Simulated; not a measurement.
Consider this model of amorphous Si33N40. The frame is taken from the quench, at a set temperature of 300 K (mean kinetic temperature of the stretch 380 K), run with the CHGNet potential and a short-range wall. N atoms were pushed apart under 1.9 Å during the dynamics, to hinder bonds among them. The volume is set by the preparation, not predicted. It is a model cell: composition and starting density were chosen by hand, and all elements were melted together. Formal charges leave 12 electrons over. Levels lie close to the Fermi energy in this frame, and no moments were tried. The stretch lasted under a few ps.

```
CELL_PARAMETERS angstrom
      9.43830     0.00000     0.00000
      0.00000     9.43830     0.00000
      0.00000     0.00000     9.43830
ATOMIC_POSITIONS crystal
  Si 0.17071 0.67479 0.96938
  Si 0.15926 0.22585 0.96692
  Si 0.89129 0.92024 0.61745
  Si 0.04147 0.19026 0.62869
  Si 0.24052 0.51274 0.48664
  Si 0.45236 0.06012 0.39630
  Si 0.70943 0.36012 0.28797
  Si 0.89893 0.43245 0.49762
  Si 0.44307 0.23785 0.13722
  Si 0.42539 0.77800 0.58172
  Si 0.08545 0.46204 0.75890
  Si 0.57956 0.20997 0.85460
  Si 0.82042 0.12294 0.86617
  Si 0.36995 0.43769 0.87674
  Si 0.88168 0.69461 0.85896
  Si 0.78999 0.63902 0.20201
  Si 0.52994 0.34053 0.57387
  Si 0.01983 0.96626 0.91299
  Si 0.57080 0.57401 0.42921
  Si 0.63969 0.87225 0.80335
  Si 0.84976 0.43749 0.95109
  Si 0.23372 0.92979 0.12266
  Si 0.75085 0.14193 0.46639
  Si 0.68243 0.84859 0.39311
  Si 0.00115 0.42270 0.14918
  Si 0.91419 0.10907 0.18309
  Si 0.48737 0.53938 0.13964
  Si 0.63294 0.98148 0.10674
  Si 0.97800 0.91166 0.31793
  Si 0.45484 0.75419 0.93179
  Si 0.20107 0.85535 0.44864
  Si 0.26347 0.51289 0.18542
  Si 0.18736 0.23545 0.33725
  N  0.41588 0.47788 0.52620
  N  0.26631 0.69954 0.52310
  N  0.16101 0.16947 0.50082
  N  0.87254 0.47249 0.28419
  N  0.48448 0.56254 0.95891
  N  0.93169 0.52147 0.81179
  N  0.75163 0.29493 0.89513
  N  0.30555 0.78799 0.03066
  N  0.14997 0.85615 0.26579
  N  0.78211 0.19454 0.27951
  N  0.75144 0.97326 0.50997
  N  0.80034 0.80088 0.73556
  N  0.08183 0.47175 0.57040
  N  0.83570 0.78398 0.29604
  N  0.56767 0.95438 0.28856
  N  0.17446 0.04016 0.98699
  N  0.67903 0.43571 0.47743
  N  0.47971 0.32329 0.75047
  N  0.34016 0.13545 0.25416
  N  0.60798 0.62576 0.25305
  N  0.58591 0.73741 0.50214
  N  0.56228 0.18289 0.47796
  N  0.02193 0.87393 0.50234
  N  0.61470 0.83979 0.99071
  N  0.79888 0.62176 0.02174
  N  0.86694 0.25913 0.56337
  N  0.31948 0.32276 0.01769
  N  0.97295 0.03817 0.74223
  N  0.48501 0.79048 0.76097
  N  0.36532 0.94346 0.50093
  N  0.09856 0.27461 0.79782
  N  0.53065 0.12798 0.02103
  N  0.88344 0.04690 0.01538
  N  0.65856 0.06273 0.77828
  N  0.10917 0.57544 0.10908
  N  0.55563 0.37364 0.19157
  N  0.04753 0.25194 0.18120
  N  0.03845 0.78670 0.90597
  N  0.22895 0.54384 0.83423
  N  0.21609 0.42118 0.33141
```

The numbers are results of PBE, scalar-relativistic without spin-orbit coupling (plane waves to 420 eV, PAW), not measurements. Sampling: the zone centre alone; Fermi-Dirac width 0.02 eV; no spin polarisation. One k-point is coarse where levels lie close to the Fermi energy, as here: forces can move by some tenths of an eV/Å on a denser mesh.

Question: What static pressure (without the ions' kinetic part) does the frame have on this sampling and cutoff?

Answer: 0.44 GPa

Question: Give the forces on the atoms.

Answer: 
```csv
atom,Fx,Fy,Fz
Si1,0.10,-0.31,-0.98
Si2,-0.40,0.67,0.64
Si3,0.08,-1.38,0.63
Si4,-0.02,0.83,0.98
Si5,-0.03,1.34,1.88
Si6,0.20,-0.79,-1.79
Si7,0.55,0.50,0.14
Si8,-0.28,2.12,1.10
Si9,-0.09,-0.72,-1.59
Si10,-0.24,1.49,-0.28
Si11,1.65,-1.93,-2.68
Si12,0.61,-0.48,1.99
Si13,-0.77,1.93,-1.81
Si14,1.98,0.30,-0.20
Si15,0.29,-1.31,1.91
Si16,-0.58,-0.60,-0.16
Si17,-0.61,0.64,-1.58
Si18,2.09,0.42,0.32
Si19,-1.82,-0.33,0.61
Si20,1.36,2.04,0.84
Si21,0.05,0.45,2.34
Si22,2.99,0.84,0.25
Si23,-0.82,3.18,-1.32
Si24,-0.79,0.38,-1.97
Si25,-2.26,0.96,-2.03
Si26,-0.98,1.08,1.75
Si27,1.76,0.10,0.79
Si28,-0.15,0.74,1.48
Si29,-0.68,-2.03,0.36
Si30,1.02,-1.70,2.40
Si31,0.92,-0.19,0.90
Si32,0.12,1.17,1.02
Si33,-0.26,-0.43,-0.17
N34,2.14,-0.01,-0.92
N35,0.19,-0.35,-0.45
N36,-0.22,-0.04,-0.93
N37,-0.84,0.50,-0.86
N38,-0.20,1.03,-0.51
N39,-1.87,2.13,0.41
N40,-0.65,-1.66,-0.74
N41,-0.26,-1.48,-1.37
N42,-0.96,0.76,1.07
N43,-0.65,-0.58,1.92
N44,1.82,-1.46,0.58
N45,-0.48,0.44,0.56
N46,0.60,-0.46,1.18
N47,-0.22,1.35,0.78
N48,-0.07,-0.02,-0.02
N49,-0.78,0.37,-0.24
N50,-0.48,-0.83,-0.68
N51,-0.62,0.06,1.78
N52,-0.61,1.32,1.89
N53,0.38,-0.16,-0.70
N54,-0.02,-0.39,0.24
N55,0.35,0.85,0.87
N56,0.45,0.73,-1.20
N57,-1.69,-0.27,-1.94
N58,1.06,-0.82,-2.09
N59,1.43,-2.00,0.04
N60,-0.96,-1.13,-0.56
N61,-1.72,0.22,-0.35
N62,-1.41,0.34,-2.64
N63,-1.58,-1.45,0.70
N64,0.08,0.74,-1.45
N65,-0.11,0.33,0.07
N66,1.00,-0.61,-2.39
N67,1.77,-1.01,0.71
N68,0.48,-1.38,1.04
N69,-0.86,-0.89,-0.30
N70,2.33,-2.92,1.16
N71,-0.72,-0.46,-0.33
N72,-0.34,1.19,0.42
N73,-0.72,-0.98,-0.50
```
(forces in eV/Å)
